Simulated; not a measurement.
H interstitial started at a bond centre in zinc-blende BP: one set of geometries, relaxed with PBE, evaluated (PAW, plane waves to 420 eV, 500 eV under r2SCAN) with PBE, r2SCAN.

Cell and caveats: 64-site cell; 2×2×2 shifted k-points; start: bond centre of B and P, 1.97 Å; charged states image-corrected; energies good to tenths of an eV; flagged in the runs: a doubtful potential alignment, a strain field that reaches the edge of the cell.

```tsv
quantity	PBE	r2SCAN
host gap (eV)	1.25	1.42
ε(+1/0) above the VBM (eV)	0.56	0.62
neutral formation energy against H2 molecule in a box (eV)	2.55	2.60
largest moment on one atom at charge 0 (μB)	0.07	0.08
```

PBE narrows the gap by 0.17 eV against r2SCAN, the highest level run, and puts the one level compared, (+1/0), slightly closer to the valence-band maximum.

The program is a quantum-chemistry and plane-wave code.
